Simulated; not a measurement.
Some atoms of an NVE trajectory of AlN (zinc blende; a metastable form), cell Al32N32, started from the crystal [in the run: it stayed crystalline; mean temperature 298 K (target 300 K); density 3.25 g/cm³]; time step 1.0 fs, velocity Verlet. These are r2SCAN (plane waves, PAW) values and carry that method's errors. On the run's last frame a denser k-mesh moved the forces by 0.009 eV/Å rms, the static pressure by 0.12 GPa and the free energy by -13 meV/atom, which is about how far such values are converged.

```csv
atom,mass (u),x y z (Å),v (Å/fs),F (eV/Å)
N3,14.007,3.20015 0.95372 1.03782,0.002829 0.004488 0.003359,0.7231 1.2244 -0.0843
Al14,26.982,-0.06522 2.03237 6.47391,0.002386 -0.002967 -0.001088,-0.3034 0.2308 0.4160
Al22,26.982,-0.09379 6.47334 2.11202,-0.000164 -0.002768 0.000040,-0.3741 0.0633 0.8234
N33,14.007,5.41119 1.04461 3.22912,-0.006098 0.003475 0.011469,-0.5033 -0.4840 0.1901
```

Problem. Give their positions one step later.

Solution. x' = x + vΔt + FΔt²/(2m), with 1 eV/(Å·u) = 0.0096485 Å/fs².
| atom | x' y' z' (Å) |
|---|---|
| N3 | 3.20322 0.95863 1.04115 |
| Al14 | -0.06288 2.02945 6.47289 |
| Al22 | -0.09402 6.47058 2.11220 |
| N33 | 5.40491 1.04792 3.24066 |
